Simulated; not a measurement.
Response to strain in BN

Start from BN in the wurtzite structure (space group P6_3mc, No. 186).

```xyz
4
Lattice="2.5545 0.0000 0.0000 -1.2773 2.2123 0.0000 0.0000 0.0000 4.2246" Properties=species:S:1:pos:R:3 pbc="T T T"
B      1.2773     0.7374     4.2242
B      0.0000     1.4749     2.1119
N      1.2773     0.7374     2.6416
N      0.0000     1.4749     0.5293
```

Cartesian axes are those of the cell as printed.

Strains are applied to the cell and any free atomic positions relax; under biaxial strain the out-of-plane vector relaxes too; under stress the whole cell relaxes.

Method: PBE, spin-orbit coupling left out.

Notes on the quantities. pressure: mean of the normal stresses, compression positive.

```json
[
 {"change": "base", "band gap": "5.23 eV", "electron mass": "0.31 mₑ along c, 0.51 mₑ across (at K)", "pressure": "0.00 GPa"},
 {"change": "biaxial strain −1.24 %, plane normal [001], relaxed out of plane", "band gap": "5.12 eV", "electron mass": "0.31 mₑ out of plane, 0.50 mₑ in plane (at K)", "pressure": "9.15 GPa"},
 {"change": "biaxial strain +0.32 %, plane normal [001], relaxed out of plane", "band gap": "[?]", "pressure": "[?]"},
 {"change": "biaxial strain +0.83 %, plane normal [001], relaxed out of plane", "band gap": "5.29 eV", "electron mass": "0.31 mₑ out of plane, 0.52 mₑ in plane (at K)", "pressure": "-5.56 GPa"},
 {"change": "biaxial strain +2.49 %, plane normal [001], relaxed out of plane", "band gap": "5.38 eV", "electron mass": "0.31 mₑ out of plane, 0.52 mₑ in plane (at K)", "pressure": "-15.41 GPa"},
 {"change": "biaxial strain +4.46 %, plane normal [001], relaxed out of plane", "band gap": "5.46 eV", "electron mass": "0.30 mₑ out of plane, 0.56 mₑ in plane (at K)", "pressure": "-25.12 GPa"},
 {"change": "isotropic strain +2.46 %", "band gap": "5.36 eV", "electron mass": "0.32 mₑ along c, 0.50 mₑ across (at K)", "pressure": "-23.64 GPa"},
 {"change": "isotropic strain +4.82 %", "band gap": "5.46 eV", "electron mass": "0.33 mₑ along c, 0.56 mₑ across (at K)", "pressure": "-40.27 GPa"},
 {"change": "uniaxial strain ε_zz = −2.17 %", "band gap": "5.30 eV", "electron mass": "0.30 mₑ along z, 0.52 mₑ across (at K)", "pressure": "8.80 GPa"},
 {"change": "uniaxial stress, 1 GPa compression along x", "band gap": "5.22 eV", "electron mass": "0.31 mₑ along z, 0.51 mₑ across (off the special points)", "pressure": "–"}
]
```

Problem. What belongs in the blanks?

Solution. 
- biaxial strain +0.32 %, plane normal [001], relaxed out of plane, band gap: 5.25 eV
- biaxial strain +0.32 %, plane normal [001], relaxed out of plane, pressure: -2.20 GPa

Effective masses come from finite differences of ±0.01 Å⁻¹, and their small changes between rows can be numerical scatter. Beyond what the load breaks, stability against distortions was not tested. k-point labels follow each cell's own Brillouin zone.
